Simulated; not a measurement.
Starting geometry of a relaxation of a model of amorphous B₃₂N₃₂Co, as a machine-learned potential (CHGNet) left it. It is a model cell: composition and starting density were chosen by hand, and all elements were melted together.

```
CoB32N32
1.0
    8.74797     0.00000     0.00000
    0.00000     8.74797     0.00000
    0.00000     0.00000     8.74797
B N Co
32 32 1
Direct
  0.17804   0.97405   0.81789
  0.15658   0.83724   0.01869
  0.57108   0.52232   0.93469
  0.44583   0.84922   0.47713
  0.63916   0.05340   0.86414
  0.96269   0.36765   0.16261
  0.29990   0.60750   0.45109
  0.76941   0.97860   0.43171
  0.52295   0.09616   0.36857
  0.49013   0.56474   0.66491
  0.95813   0.75896   0.83713
  0.93153   0.41404   0.50169
  0.91590   0.20380   0.51360
  0.76387   0.27170   0.96713
  0.10794   0.59577   0.23999
  0.36893   0.35949   0.57481
  0.63426   0.73827   0.35507
  0.37517   0.73866   0.74431
  0.94273   0.71302   0.05563
  0.97661   0.96148   0.63162
  0.84942   0.60495   0.32259
  0.45819   0.32871   0.18791
  0.61711   0.55873   0.15133
  0.41148   0.88780   0.95545
  0.91284   0.99497   0.95551
  0.58844   0.31027   0.74986
  0.35009   0.76966   0.22867
  0.76638   0.22621   0.28435
  0.68143   0.79954   0.97880
  0.42934   0.10378   0.64878
  0.85767   0.72505   0.54923
  0.14614   0.19641   0.64138
  0.84744   0.83231   0.96996
  0.32386   0.88526   0.80919
  0.68497   0.08183   0.32713
  0.84275   0.30407   0.40607
  0.30636   0.22041   0.63952
  0.55625   0.14485   0.75301
  0.66934   0.37836   0.87656
  0.90629   0.57590   0.48451
  0.07118   0.69672   0.94536
  0.31277   0.83480   0.08280
  0.28817   0.45153   0.47147
  0.65425   0.64364   0.01728
  0.68521   0.59334   0.29597
  0.93717   0.80301   0.67825
  0.10513   0.04107   0.68789
  0.02314   0.30128   0.59719
  0.57481   0.91907   0.94552
  0.48779   0.80815   0.31903
  0.50224   0.45127   0.10423
  0.09643   0.43189   0.20291
  0.74537   0.81489   0.45506
  0.43850   0.20746   0.28357
  0.82140   0.29826   0.13010
  0.45800   0.00758   0.50795
  0.39451   0.70578   0.57160
  0.24000   0.67581   0.30877
  0.88941   0.04395   0.52132
  0.79447   0.10939   0.91119
  0.08647   0.98376   0.96409
  0.52178   0.40781   0.62666
  0.46442   0.61435   0.81468
  0.95794   0.67290   0.21218
  0.24332   0.30528   0.29806
```

Level of theory: PBE, scalar-relativistic without spin-orbit coupling (plane waves to 420 eV, PAW). Sampling: one k-point at (1/4, 1/4, 1/4); Fermi-Dirac width 0.01 eV; collinear spin, started from moments on atoms; no Hubbard U, moments started parallel, and no other order was tried (at the end a net moment of 1.0 μB, with unpaired spins of both signs, a broken-symmetry state; no other order was tried). The cell is held.

Bonds are counted up to B-B 1.97 Å, B-N 1.84 Å, B-Co 2.31 Å, N-N 1.70 Å, N-Co 2.36 Å, Co-Co 2.77 Å. Two cations that share two anions don't count as bonded, nor two that share one unless they lie closer than B-B 1.80 Å, B-Co 2.25 Å, Co-Co 2.70 Å.

What does the relaxation do?

The energy falls by 23 meV/atom in 10 steps, and the largest force component goes from 1.56 to 0.020 eV/Å. The run converged. Stress components of up to 4.2 GPa stay. Mean coordination at one set of cut-offs (metal atoms count anions alone where O, N, F or Cl are present): B 3.00 to 3.00, N 3.06 to 3.06, Co 3.00 to 3.00.

How do the atoms move (Å, apart from the cell's own change and a common shift)?


```csv
atom,dx,dy,dz
B19,0.24,0.21,0.10
Co65,0.10,0.02,0.25
N43,-0.15,0.10,0.20
B22,-0.17,0.10,0.02
N64,0.00,-0.14,-0.02
N37,0.02,-0.05,-0.13
N52,0.06,-0.09,0.08
N34,0.05,0.11,0.01
N41,0.04,-0.04,-0.11
N51,-0.07,0.09,-0.03
B18,0.04,0.11,0.01
B9,0.04,-0.01,-0.11
B7,-0.07,0.06,0.07
B32,0.00,-0.05,-0.10
N33,0.07,0.06,0.05
B3,-0.09,0.03,0.04
B15,0.01,-0.09,0.04
N48,-0.03,-0.07,-0.06
B13,-0.06,-0.07,0.01
B29,0.08,0.00,0.04
B10,-0.09,0.01,-0.02
N61,0.02,0.04,-0.07
B30,0.04,-0.02,-0.07
N54,0.04,0.01,-0.07
N39,-0.06,-0.02,0.05
B2,-0.07,-0.04,0.02
N59,0.00,-0.07,-0.04
N46,-0.07,-0.03,0.02
N47,0.00,-0.04,-0.06
N35,0.04,-0.02,-0.05
B16,-0.04,0.04,0.04
N56,0.04,0.00,-0.05
N57,-0.01,0.06,0.01
B28,0.06,0.01,-0.02
B1,0.01,0.06,-0.01
N49,0.04,-0.04,-0.01
N36,-0.04,-0.02,0.04
B6,0.02,-0.01,0.05
B25,0.02,0.05,-0.02
B20,-0.02,-0.05,0.00
N62,-0.03,0.01,0.04
N60,0.00,0.03,0.04
N63,-0.02,0.05,-0.02
B17,-0.01,-0.04,-0.02
N50,0.01,-0.04,-0.03
N44,0.05,-0.01,-0.01
B24,0.01,-0.04,0.03
B4,0.03,0.01,-0.03
B23,-0.03,0.04,0.00
N55,0.05,0.00,0.00
B8,-0.01,-0.04,-0.03
N45,-0.02,-0.04,0.01
B21,-0.03,0.00,-0.03
N42,0.00,-0.03,-0.03
N58,-0.03,-0.01,0.03
N40,-0.03,-0.01,-0.02
B31,0.02,-0.03,-0.01
B11,0.03,0.01,0.01
B12,0.02,0.00,-0.02
N53,0.00,-0.03,-0.01
B27,-0.02,-0.02,0.01
B26,-0.02,-0.01,0.01
N38,0.00,-0.01,-0.02
B14,-0.01,0.01,0.00
B5,0.01,-0.01,0.00
```
